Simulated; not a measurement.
# CH3 on the 1x1 (111) surface of fcc Al, one in a 2x2 cell, started at the site 'bridge Al-Al (span 2.9 Å)'

Computed with r2SCAN, at the PBE geometry (plane waves to 500 eV, PAW).

Slab: 20 atoms, 7.0 Å thick at the start under the adsorbate (thin: gaps and levels are the slab's own); k 6x6x1, smearing 0.1 eV, dipole-corrected; single point; no symmetry held, on the structure that PBE left; spin-polarised, no spin-orbit, no U, no dispersion correction. The starting moment vanished. The program's check for a lower electronic state was not made. At the end it is bonded to Al. In PBE it is, or lies within 0.03 eV of, the lowest of the starts that converged; the order may differ at this level.

```
Property                                                                                                                                          Value
--------------------------------------------------------------------------------------  ---------------------------------------------------------------
adsorption energy against CH4(g) − ½ H2(g) at the same level                                                                                    0.61 eV
work function of the top face                                                                                                                   4.37 eV
change of the work function                                                                                                                     0.29 eV
change of the step from the bottom to the top vacuum level, against the clean slab                                                              0.37 eV
height of the binding atom over the mean of the host atoms within 0.3 Å of the top one                                                          2.014 Å
magnetic moment of the cell                                                                                                                     0.00 μB
nearest host atoms of the binding atom                                                                         Al at 2.01 Å, Al at 3.88 Å, Al at 3.88 Å
note                                                                                    in the relaxation the adsorbate left its starting site by 1.4 Å
cost                                                                                                                             roughly 10 core-minutes
```

A negative adsorption energy means that the adsorbate is more stable on the surface than in its reference.
